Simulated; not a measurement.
**Effect of x(B) = 0.75, 8 atoms, Cm on GaSb**

Consider GaSb in the zinc blende structure (space group F-43m, No. 216; a = 6.214 Å).

The other end (x = 1) is GaB in the zinc blende structure (space group F-43m, No. 216; a hypothetical phase, not in the database extracts checked): 15.08 Å³/atom, gap zero; this end may not be an ambient phase.

Perturbation: B replaces 75.0 % of the Sb, ordered in a cell of 8 atoms (starting symmetry Cm) and fully relaxed. The relaxation leaves the zinc blende bonding network: Sb and one B, which share a sublattice at the start, form a bond of 2.242 Å. The mixing energy and the volume deviation below belong to this rebonded structure, not to a zinc blende alloy.

All numbers come from an electronic-structure code, PBE, PAW, cutoff 420 eV, no spin-orbit coupling. Γ-centred 13×13×8 mesh, Fermi–Dirac width 0.05 eV, for the changed cell.

```tsv
quantity	base	changed	shift
volume per atom	29.99 Å³	17.05 Å³	-12.932 Å³
density	5.30 g/cm³	5.27 g/cm³	-0.03 g/cm³
shortest interatomic distance	2.691 Å	2.060 Å	-0.6302 Å
band gap	zero	zero	–
mixing energy (to 0.01 eV only: unlike meshes or grids) (against an end that may be hypothetical)	–	-0.09 eV/atom	–
deviation of the volume from the linear (Vegard-type) interpolation	–	-9.3 %	–
mean first-shell distances	–	Sb–Ga 2.852 Å (end compound 2.691 Å), B–Ga 2.171 Å (end compound 2.140 Å)	–
```

Final structure:

```xyz
8
Lattice="5.7271 -1.8640 0.0000 5.7271 1.8640 0.0000 -0.3725 0.0000 6.3904" Properties=species:S:1:pos:R:3 pbc="T T T"
B      7.8525     0.0000     3.6979
Sb     1.7705     0.0000     0.7764
B     11.2585     0.0000     1.8540
B      4.5074     0.0000     4.9933
Ga    10.2229     0.0000     5.9370
Ga     5.6867     0.0000     3.2170
Ga     2.3193     0.0000     4.5542
Ga     9.2064     0.0000     2.1293
```

Cost of the whole job for the changed cell (relaxation, final SCF and bands): very roughly 60 core-minutes.

These are small ordered cells, not random alloys; other orderings at the same x differ. Spin-orbit coupling, missing from the scalar runs, can matter with Sb. Whether these cells are dynamically stable was not tested. All final runs are without spin polarisation. A zero or small gap of GaSb can be the functional's error rather than a property of the material.
